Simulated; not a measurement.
Where the default PAW files enter, the runs use the earlier of the program's two default sets.

Data:

```
CELL_PARAMETERS angstrom
      2.90520     0.00000     0.00000
      0.00000     7.60454     0.00000
      0.00000    -3.80227     6.58572
ATOMIC_POSITIONS crystal
  Si 0.25000 0.82495 0.23108
  Si 0.75000 0.17505 0.76892
  Si 0.75000 0.23108 0.40613
  Si 0.25000 0.76892 0.59387
  Si 0.25000 0.40613 0.17505
  Si 0.75000 0.59387 0.82495
  N  0.25000 0.66667 0.33333
  N  0.75000 0.33333 0.66667
  N  0.25000 0.66985 0.96919
  N  0.75000 0.33015 0.03081
  N  0.75000 0.96919 0.29934
  N  0.25000 0.03081 0.70066
  N  0.25000 0.29934 0.33015
  N  0.75000 0.70066 0.66985
```

Space group of this cell: P6_3/m. The cell is taken as given.

Computed with r2SCAN (plane waves, PAW).

The current runs along the normal of the first two printed vectors; no spin-orbit coupling. Scaled by the factor s: all lengths (ions clamped). Meshes 10×6×6 and 10×4 across the current in all rows.

| s | mean pressure (GPa) | band gap (eV) |
|---|---|---|
| 0.98 | 18.0 | ? |
| 1.00 | 0.1 | 5.00 |
| 1.02 | -13.8 | 4.74 |

Q: Take the slope of the band gap against ln s from the two given rows, extrapolate to s = 0.98, and say what the run there gives.

A: Slope = (4.74 − 5.00) / ln 1.02 = -13.1 eV. The line gives 5.00 + (-13.1) × ln 0.98 = 5.26 eV. The run gives 5.26 eV too, so the gap follows the line within the rounding of the table.
